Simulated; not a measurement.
## How far PBE and r2SCAN part for Li, x(K) = 0.75, 4 atoms, R-3m

Take Li in the bcc (W type) structure (space group Im-3m, No. 229; a = 3.435 Å) as the base.

(Cell as relaxed with PBE.)

Levels (PAW): PBE (420 eV, no spin-orbit coupling); r2SCAN (500 eV, no spin-orbit coupling).

Each level relaxes its own structure.

| base | PBE | r2SCAN |
|---|---|---|
| volume per atom | 20.27 Å³ | 21.03 Å³ |
| lattice parameter a | 3.435 Å | 3.477 Å |
| band gap | zero | zero |

It is then changed as follows: K replaces 75.0 % of the Li, ordered in a cell of 4 atoms (starting symmetry R-3m) and fully relaxed.

| quantity | PBE | r2SCAN |
|---|---|---|
| mixing energy (to 0.01 eV only: unlike meshes or grids) | +0.13 eV/atom | [?] |
| shortest interatomic distance | 4.230 Å | [?] |
| band gap | zero | [?] |

### Question
What does r2SCAN give?

### Answer

- mixing energy (to 0.01 eV only: unlike meshes or grids), r2SCAN: +0.12 eV/atom
- shortest interatomic distance, r2SCAN: 4.268 Å
- band gap, r2SCAN: zero

PBE's shortest interatomic distance lies 0.038 Å below r2SCAN's (0.9 %); the two agree on the band gap. Neither level is exact; r2SCAN is the comparison here, not a measurement.

These are small ordered cells, not random alloys; other orderings at the same x differ. No phonon test of stability was made.
